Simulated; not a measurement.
**KCl: 2 layers**

The parent structure is KCl in the rock salt structure (space group Fm-3m, No. 225; a = 6.244 Å). Axes: x, y, z lie along the cube axes.

Modification: a free-standing slab of 2 layers (4 atoms, 2 a layer) is cut normal to the z axis, with 15 Å of vacuum and the in-plane cell held at bulk.

Level of theory: PBEsol, without spin-orbit coupling. Γ-centred 8×8×1 mesh, Fermi–Dirac width 0.05 eV, for the changed cell.

- Shortest interatomic distance: 3.081 Å (base 3.122 Å)
- Band gap: 5.01 eV (base 5.10 eV)
- Gap character: direct at Γ
- Valence-band top at Γ (three highest levels, from the VBM): 0.00, 0.00, -0.11 eV (base 0.00, 0.00, 0.00 eV)
- Excess energy per area of both faces (slab less bulk energy over the cell's area: twice a surface energy): 0.26 J/m²
- Thickness between the outermost nuclei: 3.13 Å

Cost of the whole job for the changed cell (relaxation, final SCF and bands): about 19 core-seconds (a rough figure).

Slab and bulk use different k-meshes, which limits the precision of the excess energy. No phonon test of stability was made. Labels are those of the standard path for the cell's own space group.
